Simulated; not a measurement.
Results of PBE (PAW) for FeSi (model structure, from the WC type, P-6m2, No. 187).

Numerical settings: plane-wave cutoff 500 eV, 18×18×12 k mesh (along the axes of the cell as run), Fermi–Dirac smearing 0.05 eV, spin-polarised with parallel moments, scalar-relativistic PAW data made under PBE.

Cell (relaxed at this level):

```cif
data_FeSi
_chemical_formula_sum 'Fe1 Si1'
_space_group_name_H-M_alt 'P 1'
_space_group_IT_number 1
_cell_length_a 2.73484
_cell_length_b 2.73484
_cell_length_c 3.50447
_cell_angle_alpha 90.000
_cell_angle_beta 90.000
_cell_angle_gamma 120.000
loop_
_space_group_symop_operation_xyz
  'x, y, z'
loop_
_atom_site_label
_atom_site_type_symbol
_atom_site_fract_x
_atom_site_fract_y
_atom_site_fract_z
_atom_site_occupancy
Fe1 Fe 0.00000 0.00000 0.00000 1
Si1 Si 0.66667 0.33333 0.50000 1
```

Task: Estimate the magnetic moment (largest site, within a sphere) that the calculation returns.

Result: 
* **magnetic moment (largest site, within a sphere)**: 0.72 μB

The run finds no gap.

Note: the magnetic order was assumed, not searched for or taken from measurement; the moments ended far under their starting size, a low-moment state that need not be the lowest; the cell keeps the symmetry of its start, so it can be a saddle point.

Moments are spin moments.

The computed numbers hold no vibrational or temperature effects.

A model structure was made by putting elements into a prototype or built by hand; it is no filed structure, need not be a known phase, and can be a saddle point held by its symmetry.
